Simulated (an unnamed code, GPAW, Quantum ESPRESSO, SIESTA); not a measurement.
**Si₂Mo (I4/mmm, 3 atoms in the cell) computed with different codes at matched settings**

Self-consistent single point.

```yaml
crystal:
  lattice:
    - [-1.61495, 1.61495, 3.93936]
    - [1.61495, -1.61495, 3.93936]
    - [1.61495, 1.61495, -3.93936]
  atoms:
    - { symbol: Si, position: [0.66457, 0.66457, 0.00000] }
    - { symbol: Si, position: [0.33543, 0.33543, 0.00000] }
    - { symbol: Mo, position: [0.00000, 0.00000, 0.00000] }
```

Shared settings, as the unnamed code writes them: kpoints.mp_grid.grid = 14 14 14; scf.occupations.method = gaussian; scf.occupations.width = 0.272 eV. Potentials and cutoffs stand in the table.

```json
[
 {"code": "GPAW", "model": "PBEsol, GPAW PAW datasets PBEsol (made by gpaw-setup)", "pressure (GPa)": "-5.93", "largest force (eV/Å)": "0.009", "cutoff": "550 eV"},
 {"code": "SIESTA", "model": "GGA PBEsol, numerical atomic orbitals DZP, PseudoDojo PBEsol standard norm-conserving potentials (rewritten from UPF to PSML)", "pressure (GPa)": "-5.60", "largest force (eV/Å)": "0.009", "cutoff": "grid 300 Ry"},
 {"code": "Quantum ESPRESSO", "model": "PBEsol, GBRV 1.5 ultrasoft (PBESOL) pseudopotentials", "pressure (GPa)": "-6.68", "largest force (eV/Å)": "0.010", "cutoff": "40 Ry"},
 {"code": "unnamed code", "model": "PBEsol, PAW files made with PBE", "pressure (GPa)": "-6.46", "largest force (eV/Å)": "0.009", "cutoff": "420 eV"}
]
```

On the unnamed code's run: spin polarisation is off.

The spread over the programs that give each value: pressure within 1.08 GPa; size of the largest force within 0.001 eV/Å. The forces' directions don't agree, though: on the first Si atom the force points along -z in the unnamed code and Quantum ESPRESSO, and along +z in GPAW and SIESTA. So the similar sizes don't show that the codes agree on this small force.

SIESTA uses small atom-centred bases, whose incompleteness enters pressures, forces and empty levels differently from a plane-wave cutoff. The unnamed code's pressure is given at a fixed set of plane waves, as the other plane-wave codes print theirs.

The starting cell comes from a database of computed structures (which also holds hypothetical and non-ambient phases and stackings), without a prior relaxation at this level. Its lattice was rescaled by a random factor within 2.5 % of one.

Left out of this page: Elk and FLEUR (not drawn, or without a comparable value).

Keys are those of the unnamed code.
